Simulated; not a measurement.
# Step by step: energy of one form of Si2H2O over another

Consider the energy of one form of Si2H2O over another. The value is E(A) − E(B), in meV per atom.

A: Si2H2O (P-31m), 15 atoms in the cell; this is a structure built by hand that this text hasn't matched to a measured one.
```yaml
crystal:
  lattice:
    - [0.00000, 0.00000, 4.97944]
    - [7.63726, 0.00000, 0.00000]
    - [-3.81863, 6.61406, 0.00000]
  atoms:
    - { symbol: Si, position: [0.08174, 0.29122, 0.00000] }
    - { symbol: H, position: [0.38233, 0.28101, 0.00000] }
    - { symbol: O, position: [0.00000, 0.50000, 0.00000] }
    - { symbol: Si, position: [0.91826, 0.29122, 0.29122] }
    - { symbol: H, position: [0.61767, 0.28101, 0.28101] }
    - { symbol: O, position: [0.00000, 0.50000, 0.50000] }
    - { symbol: Si, position: [0.08174, 0.00000, 0.29122] }
    - { symbol: H, position: [0.38233, 0.00000, 0.28101] }
    - { symbol: O, position: [0.00000, 0.00000, 0.50000] }
    - { symbol: Si, position: [0.91826, 0.70878, 0.00000] }
    - { symbol: H, position: [0.61767, 0.71899, 0.00000] }
    - { symbol: Si, position: [0.08174, 0.70878, 0.70878] }
    - { symbol: H, position: [0.38233, 0.71899, 0.71899] }
    - { symbol: Si, position: [0.91826, 0.00000, 0.70878] }
    - { symbol: H, position: [0.61767, 0.00000, 0.71899] }
```

B: Si2H2O (P1), 5 atoms in the cell; this is a structure built by hand that this text hasn't matched to a measured one.
```yaml
crystal:
  lattice:
    - [3.86402, -0.00444, -0.02556]
    - [-1.93586, 3.35311, -0.00458]
    - [-0.04569, -0.03584, 5.76189]
  atoms:
    - { symbol: Si, position: [0.00665, 0.97938, 0.98949] }
    - { symbol: Si, position: [0.33757, 0.64433, 0.86072] }
    - { symbol: O, position: [0.97845, 0.96603, 0.28095] }
    - { symbol: H, position: [0.23386, 0.09720, 0.36407] }
    - { symbol: H, position: [0.34329, 0.64639, 0.60042] }
```

Setting: static, neutral cells (PAW) whose structures rest at the PBE+D3(BJ) level. The program runs with its default PAW set. Other levels take these structures. The lattices are those relaxed with PBE+D3(BJ), so at other levels the solids can be strained, which adds to the spread. No phonons were computed, so either form may be unstable to distortions that its cell or symmetry forbids.

Total energies of the cells in eV, at zero smearing width. They compare only within one column; the weights balance every element.

```json
[
 {"cell": "A: Si2H2O (P-31m)", "atoms": "15", "weight": "+1", "r2SCAN+D4": "-5638.73390", "RPBE": "-5639.18995"},
 {"cell": "B: Si2H2O (P1)", "atoms": "5", "weight": "−3", "r2SCAN+D4": "-1879.15457", "RPBE": "-1879.37034"}
]
```

r2SCAN+D4: (-5638.73390) − 3 × (-1879.15457) = -1.270 eV; dividing by 15 atoms gives -85 meV/atom.

RPBE: (-5639.18995) − 3 × (-1879.37034) = -1.079 eV; dividing by 15 atoms gives -72 meV/atom.

What follows from the r2SCAN+D4 value: Against the thermal energy at 300 K, k_BT = 25.9 meV, the difference of 84.7 meV per atom is 3.3 k_BT. To turn the order at 1000 K, where k_BT = 86.2 meV, the higher one would need 0.98 k_B per atom more entropy.
